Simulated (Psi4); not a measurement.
Psi4 1.11, WB97X/def2-svp: Ag(I)(py) ([I][Ag]<-[n]1ccccc1), 13 atoms. The geometry is a generated start, not checked to be a minimum at this level.

- task = gradient
- method = wb97x
- basis = def2-svp
- memory = 7 GB
- scf_type = df (default)
- guess = auto, which took SAD (default)
- diis_max_vecs = 10 (default)
- scf_initial_accelerator = adiis (default)
- e_convergence = 1e-08 (default)
- d_convergence = 1e-08 (default)
- effective core potentials = those of the basis set, past Kr
- basis functions (reference run) = 166
- grid points (reference run) = 2328680

```xyz
13

Ag    -0.4451     2.3273    -1.9081
I     -0.8388     4.3045    -3.5161
C      0.2907    -1.5108     1.2379
C      0.4026    -1.6861    -0.1329
C      0.1897    -0.5989    -0.9611
N     -0.1151     0.6106    -0.5025
C     -0.2205     0.7765     0.8110
C     -0.0287    -0.2508     1.7183
H      0.4495    -2.3364     1.9153
H      0.6499    -2.6483    -0.5527
H      0.2653    -0.6967    -2.0353
H     -0.4702     1.7726     1.1505
H     -0.1292    -0.0635     2.7757
```

Yardstick: the run with dft_radial_points = 200, dft_spherical_points = 974, dft_pruning_scheme = none (default), which is not proven converged either. Each setting ran once; only counts and results are compared.

Settings tried, all else as in the reference:
- dft_radial_points = 35, dft_spherical_points = 110
- dft_radial_points = 99, dft_spherical_points = 590, dft_pruning_scheme = robust
- dft_radial_points = 75 (default), dft_spherical_points = 434
- dft_radial_points = 99, dft_spherical_points = 590
- dft_radial_points = 150, dft_spherical_points = 770
- dft_radial_points = 25, dft_spherical_points = 50
- dft_radial_points = 50, dft_spherical_points = 194
- dft_radial_points = 99, dft_spherical_points = 590, dft_pruning_scheme = treutler
- dft_radial_points = 75 (default), dft_spherical_points = 302 (default), dft_pruning_scheme = robust
- dft_radial_points = 75 (default), dft_spherical_points = 302 (default)
- dft_radial_points = 75 (default), dft_spherical_points = 302 (default), dft_pruning_scheme = treutler

Problem. Which settings reproduce the reference to 1.0 meV/atom in energy, 10 meV/Å in forces (largest component)?

Solution. Within it: dft_radial_points = 150, dft_spherical_points = 770. Outside: dft_radial_points = 99, dft_spherical_points = 590; dft_radial_points = 99, dft_spherical_points = 590, dft_pruning_scheme = robust; dft_radial_points = 99, dft_spherical_points = 590, dft_pruning_scheme = treutler; dft_radial_points = 50, dft_spherical_points = 194; dft_radial_points = 75 (default), dft_spherical_points = 434; dft_radial_points = 75 (default), dft_spherical_points = 302 (default), dft_pruning_scheme = treutler; dft_radial_points = 75 (default), dft_spherical_points = 302 (default); dft_radial_points = 75 (default), dft_spherical_points = 302 (default), dft_pruning_scheme = robust; dft_radial_points = 35, dft_spherical_points = 110; dft_radial_points = 25, dft_spherical_points = 50.

```csv
setting,grid points,energy against the reference,difference in forces (largest component)
the reference,2328680,—,—
"dft_radial_points = 150, dft_spherical_points = 770",1390821,−0.0083 meV/atom,2.3 meV/Å
"dft_radial_points = 99, dft_spherical_points = 590",706228,−2.2 meV/atom,35 meV/Å
"dft_radial_points = 99, dft_spherical_points = 590, dft_pruning_scheme = robust",523622,−2.2 meV/atom,35 meV/Å
"dft_radial_points = 99, dft_spherical_points = 590, dft_pruning_scheme = treutler",415646,−2.0 meV/atom,36 meV/Å
"dft_radial_points = 50, dft_spherical_points = 194",119611,−5.7 meV/atom,110 meV/Å
"dft_radial_points = 75 (default), dft_spherical_points = 434",395339,+13 meV/atom,140 meV/Å
"dft_radial_points = 75 (default), dft_spherical_points = 302 (default), dft_pruning_scheme = treutler",169353,+13 meV/atom,150 meV/Å
"dft_radial_points = 75 (default), dft_spherical_points = 302 (default)",275325,+13 meV/atom,150 meV/Å
"dft_radial_points = 75 (default), dft_spherical_points = 302 (default), dft_pruning_scheme = robust",201297,+13 meV/atom,150 meV/Å
"dft_radial_points = 35, dft_spherical_points = 110",47507,−35 meV/atom,220 meV/Å
"dft_radial_points = 25, dft_spherical_points = 50",15515,−58 meV/atom,1000 meV/Å
```

Total energies are compared; such shifts often cancel in part in energy differences. The gradients leave out the derivatives of the grid weights. No test of the SCF solution's stability was run. The tolerance is a choice made for this comparison.
